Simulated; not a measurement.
## A computed series for Nb4GaSe8: response to strain

Take Nb4GaSe8 (space group F-43m, No. 216; a = 10.365 Å) as the base. Axes: x, y, z lie along the cube axes.

Strains are applied to the cell and any free atomic positions relax; under biaxial strain the out-of-plane vector relaxes too.

All numbers come from PBEsol (PAW; 420 eV plane waves; no SOC).

Notes on the quantities. pressure: mean of the normal stresses, compression positive; energy relative to the base: free energy F.

| case | shortest interatomic distance | pressure | energy relative to the base | space group |
|---|---|---|---|---|
| base | 2.429 Å | 0.0 GPa | 0 meV/atom | F-43m (No. 216) |
| biaxial strain +1.33 %, plane normal [110], relaxed out of plane | 2.444 Å | -0.9 GPa | (withheld) | Imm2 (No. 44) |
| biaxial strain −1.33 %, plane normal [111], relaxed out of plane | 2.421 Å | (withheld) | +1.3 meV/atom | R3m (No. 160) |
| isotropic strain +0.84 % | 2.453 Å | (withheld) | +3.1 meV/atom | F-43m (No. 216) |
| tensor shear ε_xy = −0.77 % | 2.429 Å | 0.0 GPa | -0.3 meV/atom | Imm2 (No. 44) |

Problem. Some entries are withheld; estimate them.

Solution. 
- biaxial strain +1.33 %, plane normal [110], relaxed out of plane, energy relative to the base: +1.7 meV/atom
- biaxial strain −1.33 %, plane normal [111], relaxed out of plane, pressure: 1.0 GPa
- isotropic strain +0.84 %, pressure: -1.8 GPa

A biaxial case was relaxed in a doubled cell and then solved in the primitive one. Without a gap, meshes like the base's 6×6×6 leave anisotropic stresses uncertain by several tenths of a GPa, and small strain energies with them. The sheared cell comes out slightly below the cubic base, whose symmetry was held: the cubic structure may not be a minimum at this level, though so small a difference may also come from the mesh. Dynamical stability was not tested. The final runs are not spin-polarised. Nb4GaSe8 has an odd electron count, so they describe a non-magnetic metal, whereas the real compound is a Mott insulator with an unpaired electron on each Nb4 cluster.
